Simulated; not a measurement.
Defect migration in fcc Al: Sc-vacancy pair (Sc on one host Al site, one Al site vacant), neutral cell. The step: a nearby Al atom hops onto the vacant site (Sc-vacancy distance between ideal sites 2.86 → 4.04 Å); the atom moves 2.66 Å along (0.00, -0.45, 0.48) of the unit cell; the moving atom starts with neighbours 2 Al at 2.79, 3 Al at 2.82, 3 Al at 2.90, 2 Al at 2.95, Al at 3.00 Å and ends with 2 Al at 2.82, 2 Al at 2.83, Al at 2.84, 2 Al at 2.87, 3 Al at 2.92; Sc at 2.89 Å. DFT values are from the program (plane-wave PAW, 420 eV unless said) in a cell of 32 host sites, spin-restricted, static, with no finite-size correction. Forms of the defect that were not tried may lie lower. The start lies 0.26 eV above the end of the step (PBE, 4×4×4 mesh). For the PBE band: the saddle point's order was not checked, and it lies on a symmetry element of the cell, where a band can be held.

```json
[
 {"Level": "CHGNet universal potential (has no charge state), its own band", "Forward barrier (eV)": "0.10", "Cost of the band or of the saddle's single point": "-"},
 {"Level": "PBE, a 4×4×4 k-point mesh shifted by half a step, band relaxed", "Forward barrier (eV)": "0.34", "Cost of the band or of the saddle's single point": "about 21 core-minutes (a rough figure)"},
 {"Level": "PBE, a 6×6×6 k-point mesh shifted by half a step, same geometries", "Forward barrier (eV)": "0.35", "Cost of the band or of the saddle's single point": "roughly 4 core-minutes"},
 {"Level": "r2SCAN at 500 eV, a 4×4×4 k-point mesh shifted by half a step, same geometries", "Forward barrier (eV)": "…", "Cost of the band or of the saddle's single point": "about 2.6 core-minutes (a rough figure)"}
]
```

Problem. What belongs in the gaps?

Solution. 
- r2SCAN at 500 eV, a 4×4×4 k-point mesh shifted by half a step, same geometries, Forward barrier (eV): 0.43

The program is a first-principles code.
